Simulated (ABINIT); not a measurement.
## Several settings converged on I (Cm, 4 atoms in the cell)

```
CELL_PARAMETERS angstrom
      2.40218    -3.64590     0.00000
      2.40218     3.64590     0.00000
      0.00000     0.00000     9.81937
ATOMIC_POSITIONS crystal
  I  0.84600 0.84600 0.88809
  I  0.65400 0.65400 0.38300
  I  0.34600 0.34600 0.61700
  I  0.15400 0.15400 0.11700
```

Base method: PBE, PAW (JTH v2.0 PBE PAW) (plane waves; ABINIT 10.0.3).

Base settings: pseudos = [I.GGA_PBE-JTH.xml]; ecut = 20 Ha; pawecutdg = 40 Ha; pawxcdev = 0; occopt = 3; tsmear = 0.02 eV; ngkpt = 3 3 1; nshiftk = 1; shiftk = 0 0 0; potentials = JTH v2.0 PBE PAW.

The count of work is k-points × plane waves × bands × iterations; it is no time. Core times come from one kind of shared machine, to one figure; runs under 30 s give none.

**Shifted k-point meshes**

In this ladder: shiftk = 0.5 0.5 0.5.

Only quantities that move along the ladder and can be compared are tabulated.

```csv
ngkpt,free energy less the last step's (meV/atom),pressure (GPa),largest difference of a force vector from the last step's (eV/Å),count of work / last,core time / last (rough)
2 2 1,36.59,1.34,0.436,0.024,0.1
3 3 2,-0.98,1.23,0.031,0.093,0.2
5 5 2,-1.28,1.23,0.011,0.18,0.4
6 6 3,0.05,1.25,0.001,0.46,0.7
8 8 4,0.00,1.25,0.000,1.0,1
```

Coarsest ngkpt that holds the pressure within 0.05 GPa of the last step, with all finer ones: 3 3 2, at 0.093 of the last step's count of work and about 0.2 of the last step's time; the step before is off by 0.10 GPa.

Coarsest ngkpt that holds the forces within 0.02 eV/Å of the last step, with all finer ones: 5 5 2, at 0.18 of the last step's count of work and about 0.4 of the last step's time; the step before is off by 0.031 eV/Å.

Coarsest ngkpt that holds the free energy within 2 meV/atom of the last step, with all finer ones: 3 3 2, at 0.093 of the last step's count of work and about 0.2 of the last step's time; the step before is off by 37 meV/atom.

**The width of Fermi-Dirac smearing**

The mesh stays at the base's, so the ladder's end is converged at best in this setting alone.

Only quantities that move along the ladder and can be compared are tabulated; the gap is left out on so coarse a mesh.

| tsmear | free energy less the last step's (meV/atom) | pressure (GPa) | largest difference of a force vector from the last step's (eV/Å) |
|---|---|---|---|
| 1 eV | -816.15 | 5.95 | 1.650 |
| 0.5 eV | -136.22 | 2.49 | 0.556 |
| 0.2 eV | -3.65 | 0.94 | 0.043 |
| 0.1 eV | 0.00 | 0.85 | 0.000 |

Widest tsmear that holds the pressure within 0.5 GPa of the last step, with all finer ones: 0.2 eV; the step before is off by 1.6 GPa.

Widest tsmear that holds the forces within 0.02 eV/Å: not settled: the last two steps still differ by 0.043 eV/Å, over half the tolerance, so the ladder does not show it.

Widest tsmear that holds the free energy within 5 meV/atom: not settled: the last two steps still differ by 3.7 meV/atom, over half the tolerance, so the ladder does not show it.

On the base run: the starting cell has typed, rounded lattice constants, without a prior relaxation at this level. Its lattice was rescaled by up to half a per cent. One atom was moved a little off its site on purpose. In the base run, forces exceed 1 eV/Å.
